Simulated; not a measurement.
The parent structure is BeTe in the zinc blende structure (space group F-43m, No. 216; a = 5.6043 Å). Axes: x, y, z lie along the cube axes.

Structures relaxed with Kohn–Sham DFT with the PBEsol functional, run with PAW and 420 eV plane waves, no SOC.

Base:

Simulated powder pattern, Cu Kα1, λ = 1.54056 Å (kinematic, ideal powder, no thermal factors, no anomalous dispersion; the 8 strongest lines at most, above 2 %, up to 2θ = 90°):

```json
[
 {"2θ (°)": "27.54", "I/Imax (%)": "100", "hkl": "(111)"},
 {"2θ (°)": "31.91", "I/Imax (%)": "46", "hkl": "(200)"},
 {"2θ (°)": "45.75", "I/Imax (%)": "40", "hkl": "(220)"},
 {"2θ (°)": "54.24", "I/Imax (%)": "44", "hkl": "(311)"},
 {"2θ (°)": "56.86", "I/Imax (%)": "12", "hkl": "(222)"},
 {"2θ (°)": "73.61", "I/Imax (%)": "18", "hkl": "(331)"},
 {"2θ (°)": "75.86", "I/Imax (%)": "15", "hkl": "(420)"},
 {"2θ (°)": "84.65", "I/Imax (%)": "14", "hkl": "(422)"}
]
```

Modification: biaxial strain +2.50 %, plane normal [111], relaxed out of plane (Cartesian); in-plane vectors clamped, the third vector and the atoms free.

### Question
How do the reflections move or split?

### Answer

Simulated powder pattern, Cu Kα1, λ = 1.54056 Å (kinematic, ideal powder, no thermal factors, no anomalous dispersion; the 8 strongest lines at most, above 2 %, up to 2θ = 90°):

```tsv
2θ (°)	I/Imax (%)	hkl
26.97	100	(111)
27.83	31	(1 -1 1)
31.49	60	(200)
44.58	28	(220)
45.69	26	(202)
52.87	15	(131)
53.37	30	(311)
54.35	14	(3 -1 1)
```

The indices refer to the base's conventional cell; one index is shown for lines that coincide. The space group is now R3m (No. 160).

Whether these cells are dynamically stable was not tested.
